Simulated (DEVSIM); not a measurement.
Structure: Ru/ZrO2/p-GaSb capacitor, at 300 K.

Layer 1 from the left is ZrO2, thickness (nm) 10.0. Layer 2 from the left is GaSb, thickness (nm) 1700, Na (cm⁻³) 1.3e17.

Metal gate on the left, work function 4.7 eV. Fixed charge at the semiconductor interface 7.2e11 cm⁻² (in units of +e); no interface traps.

The device is made up for the run: typed textbook-type constants, with dimensions and the other settings drawn at random. Values at 300 K.

ZrO2: gap (eV) 5.7, affinity (eV) 2.6, permittivity 25. GaSb: gap (eV) 0.726, affinity (eV) 4.06, permittivity 15.7, Nc (cm⁻³) 2.1e17, Nv (cm⁻³) 1.8e19.

Model (solved in DEVSIM): 1D Poisson equation in equilibrium, Boltzmann statistics, complete ionisation; no quantum confinement or tunnelling. Metal contacts follow the ideal Schottky-Mott rule: no Fermi-level pinning, no interface dipoles.

Q: What does the simulation give for the flat-band voltage, the minimum of the low-frequency capacitance?

A: flat-band voltage -0.01 V; minimum of the low-frequency capacitance 0.167 μF/cm².
